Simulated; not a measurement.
Consider a (111) superlattice of 14 double layers of GaP and 1 of InP (both in the zinc blende type), in-plane lattice that of InP; the cell holds Ga14P15In1.

These are PBE (plane waves to 420 eV, PAW) values and carry that method's errors. No spin–orbit coupling; PBE gaps are too small against experiment. Its k-point mesh 9×9×1, Fermi–Dirac width 0.01 eV.

Predict its period and gap.


```
Quantity                                                                                Value
----------------------------------------------------------------------  ---------------------
period                                                                                46.67 Å
in-plane lattice vector                                                               4.214 Å
strain of bulk GaP held on this lattice, in plane and along the normal  +8.24 %, then -2.85 %
PBE gap of the superlattice over the mesh and listed points off it                    0.35 eV
```
